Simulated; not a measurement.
Structure of molten Si24O49H2 (periodic cell): The frame is taken from the liquid, at a set temperature of 3200 K (mean kinetic temperature of the stretch 3138 K), run with the CHGNet potential and a short-range wall. O atoms were pushed apart under 1.9 Å during the dynamics, to hinder bonds among them. The volume is set by the preparation, not predicted. It is a model cell: composition and starting density were chosen by hand, and all elements were melted together. The stretch lasted under a few ps.

```
CELL_PARAMETERS angstrom
     10.29022     0.00000     0.00000
      0.00000    10.29022     0.00000
      0.00000     0.00000    10.29022
ATOMIC_POSITIONS crystal
  Si 0.05157 0.85146 0.56905
  Si 0.29336 0.40687 0.50936
  Si 0.22458 0.41182 0.28542
  Si 0.33560 0.75956 0.00368
  Si 0.70960 0.44773 0.31257
  Si 0.13754 0.80815 0.28125
  Si 0.40874 0.78681 0.44421
  Si 0.54841 0.54601 0.54558
  Si 0.41041 0.03116 0.90810
  Si 0.04099 0.38262 0.71619
  Si 0.89791 0.09098 0.61240
  Si 0.59221 0.61442 0.10014
  Si 0.94653 0.98884 0.18597
  Si 0.70515 0.28332 0.92020
  Si 0.96303 0.55586 0.34120
  Si 0.26991 0.83960 0.74080
  Si 0.92152 0.50246 0.88613
  Si 0.79609 0.17690 0.31523
  Si 0.88651 0.58532 0.60194
  Si 0.83632 0.78537 0.97988
  Si 0.49218 0.48075 0.82493
  Si 0.70983 0.00147 0.81096
  Si 0.52376 0.03924 0.39552
  Si 0.40831 0.31111 0.02244
  O  0.05927 0.42277 0.87832
  O  0.08153 0.88219 0.43144
  O  0.57176 0.31482 0.02508
  O  0.55757 0.96002 0.83769
  O  0.24834 0.28488 0.38349
  O  0.93498 0.50243 0.73887
  O  0.61790 0.44715 0.17433
  O  0.03794 0.99767 0.63691
  O  0.31368 0.32812 0.15855
  O  0.62993 0.09611 0.28193
  O  0.81079 0.32566 0.32152
  O  0.91473 0.73873 0.59015
  O  0.77110 0.03050 0.66508
  O  0.35635 0.84302 0.60001
  O  0.51833 0.59751 0.71000
  O  0.44114 0.40539 0.60854
  O  0.05464 0.67900 0.31670
  O  0.54458 0.07167 0.55731
  O  0.80492 0.57366 0.29973
  O  0.79923 0.40859 0.91806
  O  0.75048 0.11862 0.90964
  O  0.94446 0.50207 0.48232
  O  0.88623 0.12559 0.44628
  O  0.90663 0.64018 0.93713
  O  0.28268 0.81030 0.34246
  O  0.14249 0.78700 0.67426
  O  0.20911 0.72765 0.12065
  O  0.71247 0.71540 0.07415
  O  0.57683 0.56276 0.94291
  O  0.30892 0.74333 0.84630
  O  0.72848 0.56373 0.58673
  O  0.88741 0.14584 0.19521
  O  0.45986 0.69791 0.11610
  O  0.82080 0.88778 0.84656
  O  0.30481 0.52937 0.38017
  O  0.36829 0.41900 0.92313
  O  0.36886 0.91726 0.00073
  O  0.97258 0.24508 0.70284
  O  0.16210 0.45456 0.61952
  O  0.90084 0.90054 0.04393
  O  0.41195 0.17343 0.95607
  O  0.07164 0.95303 0.23380
  O  0.58820 0.34601 0.78775
  O  0.60222 0.41061 0.43455
  O  0.07257 0.44414 0.23370
  O  0.51797 0.88430 0.38396
  O  0.84389 0.92463 0.31593
  O  0.32680 0.99152 0.78672
  O  0.50488 0.65438 0.44345
  H  0.87924 0.95759 0.39710
  H  0.61318 0.36720 0.10208
```

The numbers are results of PBE, scalar-relativistic without spin-orbit coupling (plane waves to 420 eV, PAW), not measurements. Sampling: the zone centre alone; Fermi-Dirac width 0.1 eV; no spin polarisation.

Problem. What static pressure (without the ions' kinetic part) does the frame have on this sampling and cutoff?

Solution. -32.2 kbar

Problem. List the forces that the calculation returns.

Solution. 
| atom | Fx | Fy | Fz |
|---|---|---|---|
| Si1 | -3.52 | -1.00 | 3.81 |
| Si2 | 1.34 | 0.30 | 1.13 |
| Si3 | 0.51 | -0.78 | -2.77 |
| Si4 | -1.34 | 0.94 | 5.75 |
| Si5 | -2.59 | -1.11 | 3.01 |
| Si6 | 1.86 | 0.41 | 0.29 |
| Si7 | -2.24 | 1.26 | 1.85 |
| Si8 | 3.22 | -3.86 | 3.41 |
| Si9 | 2.70 | -3.80 | -2.91 |
| Si10 | 4.35 | -0.67 | 0.44 |
| Si11 | 5.59 | 2.05 | -2.37 |
| Si12 | -0.16 | -0.33 | -5.27 |
| Si13 | -12.38 | 0.43 | -1.40 |
| Si14 | -4.50 | -0.15 | -4.41 |
| Si15 | 1.91 | -0.26 | -4.37 |
| Si16 | 3.94 | 4.77 | -5.26 |
| Si17 | 0.71 | -2.68 | 5.51 |
| Si18 | -1.82 | -5.43 | 2.27 |
| Si19 | -5.47 | 2.19 | -1.19 |
| Si20 | -3.64 | -3.16 | -2.27 |
| Si21 | 3.33 | -0.01 | -0.49 |
| Si22 | -0.48 | -2.58 | 0.39 |
| Si23 | 4.09 | 1.54 | 5.14 |
| Si24 | -2.23 | 0.55 | 2.99 |
| O25 | 1.26 | -1.62 | 0.79 |
| O26 | 0.99 | -0.43 | -3.14 |
| O27 | 2.43 | -3.22 | -0.92 |
| O28 | 0.71 | 1.99 | 0.88 |
| O29 | 0.10 | 2.47 | 3.46 |
| O30 | -2.47 | 2.84 | -10.02 |
| O31 | 1.40 | 6.20 | 3.50 |
| O32 | -3.83 | 1.81 | -0.14 |
| O33 | 1.12 | 0.97 | -1.27 |
| O34 | 1.29 | 1.70 | 1.29 |
| O35 | -0.96 | 3.13 | -0.57 |
| O36 | 2.12 | 1.00 | -0.04 |
| O37 | -1.75 | 0.46 | 0.74 |
| O38 | 1.43 | -1.83 | -2.36 |
| O39 | -0.84 | -1.06 | -0.37 |
| O40 | -4.22 | 0.94 | -3.37 |
| O41 | -1.59 | -0.83 | -0.23 |
| O42 | -1.24 | 0.35 | -4.85 |
| O43 | 1.28 | -0.08 | -0.60 |
| O44 | 0.24 | -1.40 | 1.62 |
| O45 | -0.54 | 5.31 | 1.01 |
| O46 | 1.63 | -1.33 | 1.66 |
| O47 | -0.84 | 0.44 | 2.88 |
| O48 | -0.29 | 4.36 | 1.46 |
| O49 | 2.65 | -0.71 | 1.13 |
| O50 | -0.91 | -1.38 | 1.68 |
| O51 | 0.69 | 1.56 | -1.96 |
| O52 | 1.66 | 1.02 | -0.14 |
| O53 | -0.68 | -0.51 | 0.83 |
| O54 | 1.00 | -4.02 | 4.35 |
| O55 | 0.05 | 0.20 | 0.17 |
| O56 | 1.98 | -2.51 | -2.97 |
| O57 | -1.20 | 0.00 | -0.83 |
| O58 | -2.31 | -2.44 | -0.01 |
| O59 | -2.04 | -3.64 | 0.74 |
| O60 | 0.03 | 2.40 | -2.80 |
| O61 | -0.02 | -1.34 | 3.44 |
| O62 | -1.22 | -1.73 | -1.69 |
| O63 | -0.04 | -2.64 | 0.16 |
| O64 | 3.58 | 4.22 | 6.41 |
| O65 | -1.11 | -0.87 | 0.16 |
| O66 | 9.97 | -2.26 | -0.16 |
| O67 | 1.73 | -0.70 | 2.34 |
| O68 | 1.17 | 3.09 | -1.47 |
| O69 | -0.30 | 0.84 | 2.49 |
| O70 | -0.49 | -0.08 | -1.20 |
| O71 | 0.25 | 0.25 | -2.79 |
| O72 | -3.78 | -0.81 | -2.35 |
| O73 | -1.19 | 1.40 | 0.05 |
| H74 | 0.21 | -0.29 | -0.47 |
| H75 | -0.24 | 0.16 | 0.20 |
(forces in eV/Å)
